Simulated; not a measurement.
## wurtzite GaN (0 0 1) on LaWN3 (0 0 1) (film strained to the substrate, started from cuts of the bulks and a machine-learned relaxation; metallic at this level, with no gap by band count)

A periodic stack without vacuum, wurtzite GaN (0 0 1) on LaWN3 (0 0 1) (film strained to the substrate, started from cuts of the bulks and a machine-learned relaxation; metallic at this level, with no gap by band count): substrate slab La6W6N18, film Ga18N18, surface cells [[-1, -1], [0, -1]] and [[1, 2], [-1, 1]], film strained by +2.3 and +2.3 %, outermost planes N/La and N/Ga as cut, which need not be the usual terminations and can put a slab off its formula.

The start was prepared with a machine-learned potential, and the result is one local minimum, with the in-plane cell held and forces under 0.04 eV/Å; the film can end far from its bulk form.

All values below come from PBE (plane waves to 420 eV, PAW). No spin–orbit coupling; the runs are not spin-polarised. Its k-point mesh 5×5×1, Fermi–Dirac width 0.05 eV.

```
Property                                                                                                          Result
--------------------------------------------------------------------------------  --------------------------------------
interface area                                                                                                   28.2 Å²
period                                                                                                           31.37 Å
gaps between the outermost planes at the two interfaces                                                  1.62 and 1.84 Å
Ga–N contacts across the interfaces within 1.22 times the sum of covalent radii                           3, mean 1.93 Å
Ga–La contacts across the interfaces within 1.22 times the sum of covalent radii                          3, mean 3.04 Å
La–N contacts across the interfaces within 1.22 times the sum of covalent radii                           3, mean 2.46 Å
Ga–W contacts across the interfaces within 1.22 times the sum of covalent radii                           3, mean 3.35 Å
two interfaces                                                                    unlike, so that offsets are their mean
```

```xyz
66
Lattice="5.7023 0.0000 -0.0093 2.8512 4.9381 0.0390 3.0380 1.5099 31.3790" Properties=species:S:1:pos:R:3 pbc="T T T"
La     5.5528     2.9734     2.6351
La     5.6767     3.0581     9.9774
W      5.6595     3.0742     6.5077
W      5.6841     3.0294    13.5319
N      7.0088     4.1627    12.9902
N      4.0444     3.6161    12.9844
N      5.9993     1.3214    12.9689
N      7.3819     2.6251     0.8943
N      4.3378     1.6781     0.9196
N      4.9837     4.7373     0.8888
La     8.5153     4.7178     7.6065
La     8.5373     4.6578    15.0911
W      8.5302     4.6949    11.3545
W      8.4683     4.6873     4.1180
N      1.2529     0.8754     3.3298
N      4.0557     0.3403     3.2568
N      3.0925     3.0536     3.3489
N      4.3456     4.1426     5.7390
N      7.2271     3.7100     5.6972
N      5.3897     1.4390     5.6750
La     2.8298     1.3939    12.3528
La     2.7879     1.4134     5.2091
W      2.6475     1.3015     1.7593
W      2.8219     1.4217     8.9082
N      4.1358     2.4753     8.1052
N      6.9653     2.0354     8.0783
N      5.9312     4.7120     8.1224
N      4.3667     0.8031    10.5012
N      7.2301     0.3831    10.4864
N      2.5801     3.0510    10.5164
Ga     6.5568     4.6299    17.4020
Ga     6.6789     1.4174    17.3747
Ga     3.8345     2.9187    17.3908
Ga     4.7462     1.3141    19.9680
Ga     7.5981     2.9702    19.9783
Ga     4.7381     4.6113    19.9975
N      6.6337     4.6168    19.3690
N      6.6485     1.3330    19.3410
N      3.7970     2.9623    19.3589
N      4.7605     1.3148    16.6848
N      7.6081     3.0300    16.6948
N      4.6976     4.6393    16.7142
Ga     6.6481     4.5886    22.5936
Ga     9.5004     6.2344    22.6035
Ga     3.7983     2.9411    22.5836
Ga     7.6050     6.2108    25.2068
Ga     7.6027     2.9199    25.1742
Ga     4.7516     4.5628    25.1957
N      6.6512     4.5714    24.5606
N      9.5039     6.2161    24.5705
N      3.8010     2.9228    24.5504
N      7.5993     6.2379    21.9746
N      7.5992     2.9496    21.9461
N      4.7451     4.5934    21.9650
Ga     6.6547     4.5451    27.7907
Ga     9.5192     6.1878    27.8013
Ga     3.7975     2.8890    27.7831
Ga     7.6268     6.1594    30.3859
Ga     7.6002     2.8878    30.3982
Ga     4.7425     4.5035    30.3888
N      6.6474     4.5429    29.7574
N      9.5358     6.1681    29.7644
N      3.7866     2.8604    29.7480
N      7.6112     6.1933    27.1745
N      7.6036     2.9047    27.1397
N      4.7533     4.5413    27.1627
```
